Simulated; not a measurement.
Starting geometry of a relaxation of a model of amorphous In$_{9}$Ga$_{9}$Zn$_{9}$O$_{39}$Sc$_{2}$, as a machine-learned potential (CHGNet) left it. It is a model cell: composition and starting density were chosen by hand, and all elements were melted together.

```xyz
68
Lattice="9.5050 0.0000 0.0000 0.0000 9.5050 0.0000 0.0000 0.0000 9.5050" Properties=species:S:1:pos:R:3 pbc="T T T"
In     5.0317     3.1176     4.2414
In     1.6977     7.0320     7.3236
In     7.5634     5.3903     3.9770
In     7.4414     2.6021     6.7489
In     5.6402     6.8456     1.9587
In     8.8605     1.2563     0.5306
In     4.7712     6.5145     5.3685
In     6.0857     9.0438     8.8608
In     1.5871     1.4699     5.6546
Ga     2.7013     0.5879     8.9339
Ga     0.6230     4.7801     1.8589
Ga     2.2409     8.1960     4.4016
Ga     5.2423     2.3181     0.8115
Ga     2.1315     7.6909     1.1970
Ga     7.4336     4.0866     0.5669
Ga     8.5341     7.1198     0.2352
Ga     3.4070     4.6388     0.8447
Ga     6.6190     8.8704     4.8135
Zn     8.8838     9.1314     6.8301
Zn     8.4138     1.9882     3.8874
Zn     5.9342     5.5930     8.0148
Zn     4.6557     0.7067     6.2265
Zn     0.8295     3.4242     8.2815
Zn     2.0213     1.8732     2.3959
Zn     8.9707     8.7226     3.0016
Zn     1.5285     4.8136     5.0228
Zn     8.5131     5.6936     7.0172
O      4.1567     7.9122     3.8560
O      2.5849     0.6279     4.0302
O      7.4396     4.2713     8.1554
O      0.7141     6.3285     0.7456
O      5.3412     5.2259     3.6783
O      1.2173     8.8117     6.0139
O      4.2984     5.4467     7.1144
O      0.0817     1.3297     2.5955
O      4.3391     2.2248     2.4215
O      2.2453     3.9014     2.1498
O      6.9529     5.9386     5.9450
O      2.6935     3.8593     8.8447
O      0.1003     4.8962     3.6599
O      6.6098     7.0251     9.1818
O      2.5236     6.5537     5.3780
O      2.5376     8.1729     8.8155
O      5.5216     8.8822     1.4198
O      3.6044     6.4343     1.2923
O      9.0747     7.4337     7.8960
O      7.2203     3.2664     4.5310
O      9.4775     2.5825     6.3050
O      2.9043     3.3708     5.2274
O      8.2882     0.1855     4.9497
O      3.0550     1.3179     7.1316
O      8.4541     8.7557     1.0646
O      9.3097     3.6326     0.5914
O      5.2442     4.1782     0.4586
O      7.0653     2.3077     1.1175
O      5.6392     8.4856     6.4435
O      1.2180     7.7861     2.9191
O      2.6689     0.1762     1.3447
O      1.0189     1.4252     8.8073
O      0.8510     5.0808     6.9911
O      4.6588     1.1555     9.0136
O      5.3834     2.6497     6.4422
O      7.1474     7.5864     3.5559
O      5.5219     0.8356     4.3645
O      7.6694     0.7656     8.0210
O      7.5517     5.6049     1.6731
Sc     4.2932     0.1535     2.7975
Sc     3.6615     3.5081     7.1523
```

Computed with PBE, scalar-relativistic without spin-orbit coupling (plane waves to 420 eV, PAW). Sampling: the zone centre alone; Fermi-Dirac width 0.02 eV; no spin polarisation. The cell may change its shape at fixed volume.

Cut-offs for bonds: In-In 3.12 Å, In-Ga 2.90 Å, In-Zn 2.90 Å, In-O 2.68 Å, In-Sc 3.27 Å, Ga-Ga 2.68 Å, Ga-Zn 2.68 Å, Ga-O 2.34 Å, Ga-Sc 3.05 Å, Zn-Zn 2.68 Å, Zn-O 2.34 Å, Zn-Sc 3.05 Å, O-O 1.58 Å, O-Sc 2.60 Å, Sc-Sc 3.41 Å. Two cations that share two anions don't count as bonded, nor two that share one unless they lie closer than In-In 3.04 Å, In-Ga 2.82 Å, In-Zn 2.82 Å, In-Sc 3.18 Å, Ga-Ga 2.61 Å, Ga-Zn 2.61 Å, Ga-Sc 2.96 Å, Zn-Zn 2.61 Å, Zn-Sc 2.96 Å, Sc-Sc 3.32 Å.

Q: What does the relaxation do?

A: The energy falls by 25 meV/atom in 21 steps, and the largest force component goes from 0.44 to 0.028 eV/Å. The run converged. Stress components of up to 3.2 GPa stay. Mean coordination at one set of cut-offs (metal atoms count anions alone where O, N, F or Cl are present): In 5.67 to 5.44, Ga 4.56 to 4.44, Zn 4.11 to 4.00, O 3.59 to 3.51, Sc 5.50 to 6.00.

Q: Which 6 atoms move most, and how (Å, apart from the cell's own change and a common shift)?

A: 
| atom | dx | dy | dz |
|---|---|---|---|
| In7 | -0.79 | -0.60 | -0.47 |
| Zn21 | 0.03 | 0.70 | -0.52 |
| Zn20 | 0.63 | 0.54 | 0.07 |
| O61 | 0.49 | 0.59 | -0.24 |
| In1 | 0.56 | -0.35 | -0.26 |
| O63 | -0.57 | -0.20 | -0.28 |
